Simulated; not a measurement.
# Short convergence ladders for Ca3BiP (Pm-3m, 5 atoms in the cell)

```
CELL_PARAMETERS angstrom
      5.40122     0.00000     0.00000
      0.00000     5.40122     0.00000
      0.00000     0.00000     5.40122
ATOMIC_POSITIONS crystal
  Ca 0.00000 0.50000 0.50000
  Ca 0.50000 0.00000 0.50000
  Ca 0.50000 0.50000 0.00000
  Bi 0.00000 0.00000 0.00000
  P  0.50000 0.50000 0.50000
```

Base method: LDA (PW92), default PAW files made with PBE (plane waves).

Base settings: basis.ecutwfc = 420 eV; kpoints.mp_grid.grid = 5 5 5; hamiltonian.xc = lda; hamiltonian.pseudopotentials = {kind: paw} (the program's default PAW files); scf.occupations.method = fermi_dirac; scf.occupations.width = 0.1 eV.

Core times come from one kind of shared machine, to one figure; runs under 30 s give none.

**Zone-centre phonons against the cutoff**

In this ladder: phonons.method = dfpt.

The mesh stays at the base's, so the ladder's end is converged at best in this setting alone.

Frequencies are those of the unrelaxed cell, without the LO-TO term of polar crystals. Negative values stand for imaginary frequencies: from 295 eV on, the cubic structure is unstable against a zone-centre mode at this mesh and smearing, which the two coarsest cutoffs miss.

Only quantities that move along the ladder and can be compared are tabulated.

| basis.ecutwfc | highest zone-centre frequency (cm⁻¹) | lowest optical frequency (cm⁻¹) | core time / last (rough) |
|---|---|---|---|
| 210 eV | 342.6 | 14.9 | – |
| 250 eV | 341.8 | 20.3 | 0.3 |
| 295 eV | 338.9 | -34.3 | 0.3 |
| 355 eV | 336.6 | -27.3 | 0.4 |
| 420 eV | 336.6 | -28.0 | 0.6 |
| 505 eV | 336.6 | -28.0 | 0.6 |
| 630 eV | 336.6 | -28.0 | 1 |

Coarsest basis.ecutwfc that holds the highest zone-centre frequency within 1 cm⁻¹ of the last step, with all finer ones: 355 eV, at about 0.4 of the last step's time; the step before is off by 2.3 cm⁻¹.

Coarsest basis.ecutwfc that holds the lowest optical frequency within 1 cm⁻¹ of the last step, with all finer ones: 355 eV, at about 0.4 of the last step's time; the step before is off by 6.2 cm⁻¹.

**The force threshold of a relaxation**

On Ca₃BiP (P4mm, 5 atoms in the cell): one atom moved by 0.15 angstrom.

In this ladder: relax = atoms.

The mesh stays at the base's, so the ladder's end is converged at best in this setting alone.

Only quantities that move along the ladder and can be compared are tabulated.

| relax.f_tol | free energy less the last step's (meV/atom) | largest force left (eV/Å) | relaxation steps | core time / last (rough) |
|---|---|---|---|---|
| 0.2 eV/Å | 0.95 | 0.0859 | 3 | – |
| 0.1 eV/Å | 0.95 | 0.0859 | 4 | – |
| 0.05 eV/Å | 0.75 | 0.0403 | 4 | – |
| 0.03 eV/Å | 0.00 | 0.0033 | 13 | 0.9 |
| 0.02 eV/Å | 0.00 | 0.0091 | 12 | 0.8 |
| 0.01 eV/Å | 0.00 | 0.0027 | 11 | 0.7 |
| 0.005 eV/Å | 0.00 | 0.0016 | 13 | 0.9 |
| 0.001 eV/Å | 0.00 | 0.0002 | 14 | 1 |

Coarsest relax.f_tol that holds the largest force left within 0.01 eV/Å of the last step, with all finer ones: 0.03 eV/Å; the step before is off by 0.040 eV/Å.

Coarsest relax.f_tol that holds the free energy within 0.05 meV/atom of the last step, with all finer ones: 0.03 eV/Å; the step before is off by 0.75 meV/atom.

Two neighbours can agree and both be off: 0.2 eV/Å and 0.1 eV/Å differ by 0.00 meV/atom in the free energy, yet lie about 0.95 meV/atom from the last step.

On the base run: the starting cell comes from a database of computed structures (which also holds hypothetical and non-ambient phases and stackings), without a prior relaxation at this level. Its lattice was rescaled by up to half a per cent. The run gives no clean gap (levels at the Fermi energy touch, overlap or are partly filled at this smearing), which alone does not show that the compound is a metal.

Keys are those of the program.
